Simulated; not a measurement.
Band offsets of AlAs less Ge at a (110) junction, both in the zinc blende type on the lattice of GaAs strained by +1 %, plain interfaces, from a 7/7 superlattice relaxed at PBE. Every level ran on that geometry; hybrids on coarser meshes.

Levels used, each named beside its values: PBE (plane waves to 420 eV, PAW); HSE06 (plane waves to 420 eV, PAW); HSE06 with spin-orbit coupling (plane waves to 420 eV, PAW). Geometries and values that name no level are of the first. Values not marked SOC have no spin–orbit coupling; PBE gaps are too small against experiment. Its k-point mesh 8×6×1, Fermi–Dirac width 0.01 eV. HSE06 ran on meshes of its own (5×4×5, 4×3×1, 4×3×4); its edges and gaps are taken over the mesh and over extra points off it, mostly where PBE has its edges.

| level | valence offset (eV) | conduction offset (eV) | alignment |
|---|---|---|---|
| HSE06 | -1.14 | +0.80 | type I |
| HSE06+SOC | -1.14 | +0.78 | type I |

Problem. Why is there no PBE row?

Solution. PBE closes the gap, or all but closes it, in a layer or in the superlattice, so band counts don't tell its edges and its line-up can't be trusted.
